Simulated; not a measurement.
Consider an 8-atom supercell of YN in the rock salt structure (space group Fm-3m, No. 225) at its relaxed geometry.

```yaml
crystal:
  lattice:
    - [-4.90605, 0.00000, 0.00000]
    - [0.00000, 0.00000, 4.90605]
    - [0.00000, 4.90605, 0.00000]
  atoms:
    - { symbol: N, position: [0.00000, 0.00000, 0.00000] }
    - { symbol: N, position: [0.50000, 0.00000, 0.50000] }
    - { symbol: N, position: [0.50000, 0.50000, 0.00000] }
    - { symbol: N, position: [0.00000, 0.50000, 0.50000] }
    - { symbol: Y, position: [0.50000, 0.50000, 0.50000] }
    - { symbol: Y, position: [0.00000, 0.50000, 0.00000] }
    - { symbol: Y, position: [0.00000, 0.00000, 0.50000] }
    - { symbol: Y, position: [0.50000, 0.00000, 0.00000] }
```

Level of theory: PBE, PAW, cutoff 420 eV, spin-orbit coupling left out, earlier PAW set.

Base values:

The mean distance from the defect site to its nearest host atoms is 2.45 Å and the pressure is 0.0 GPa.

One thing is altered: one N atom is removed, atoms relaxed at fixed cell, starting from a slightly rattled geometry.

Task: Predict the new mean distance from the defect site to its nearest host atoms.

Result: The mean distance from the defect site to its nearest host atoms is still 2.45 Å. The small cell forces this: each neighbouring Y atom lies midway between the vacancy and its periodic image, so symmetry keeps it in place. It does not show how Y atoms relax around an isolated N vacancy.

Task: What does the calculation give for the pressure after the change?

Result: The pressure goes from zero to 0.3 GPa.

The cell is small, so the values are those of an ordered compound at a high defect concentration; dilute-limit values will differ. The mesh was chosen for an insulator and is coarse for the gapless case. Starting moments died away, wholly or in part, for N vacancy; another magnetic solution may exist. The defect cell is spin-polarised and ends with 0.1 μB.
